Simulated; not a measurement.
Starting structure for F on the 1x1 (110) surface of NiAl (cut with top plane Al + Ni), one in a 1x1 cell, started at the site 'hollow Al-Al-Ni'.

Host crystal: NiAl, a metal or without a clear band gap (PBE).

```
CELL_PARAMETERS angstrom
      2.89240     0.00000     0.00000
      0.00000     4.09047     0.00000
      0.00000     0.00000    25.50000
ATOMIC_POSITIONS crystal
  Al 0.50000 0.00000 0.37663
  Ni 0.00000 0.50000 0.38336
  Al 0.50000 0.50000 0.45928
  Ni 0.00000 0.00000 0.46126
  Al 0.50000 0.00000 0.54072
  Ni 0.00000 0.50000 0.53874
  Al 0.50000 0.50000 0.62337
  Ni 0.00000 0.00000 0.61664
  F  0.00000 0.37500 0.66258
```

All values below come from PBE (plane waves to 420 eV, PAW).

Set-up: 9 atoms, 6.3 Å thick at the start under the adsorbate (thin: gaps and levels are the slab's own); mesh 10x8x1; 0.1 eV smearing; dipole correction on; 4 atoms held, the rest relaxed; held to the start's symmetry, so lower structures may exist; no spin (magnetic order not tried), no spin-orbit, no U, no dispersion correction. Held atoms (counted from 1): 1, 2, 3, 4.

**Question.** Which atoms move most when this structure relaxes, how far, and what energy is gained?

**Answer.** the energy falls by 0.73 eV. At the end it is bonded to 2 Al. In PBE it is, or lies within 0.03 eV of, the lowest of the starts that converged. Moves over a fifth of the largest (Å, atoms counted from 1):

| atom | Δx | Δy | Δz |
|---|---|---|---|
| F9 | 0.00 | 0.51 | 0.54 |
| Al7 | 0.00 | 0.00 | 0.27 |
| Ni8 | 0.00 | 0.00 | -0.17 |

Path of the relaxation:

```
step  E − E_final (eV)  largest force component (eV/Å)
----  ----------------  ------------------------------
1                0.731                           3.384
2                0.442                           2.382
3                0.119                           0.285
4                0.091                           0.475
6                0.023                           0.394
7                0.000                           0.062
8                0.000                           0.062
9                0.000                           0.003
```
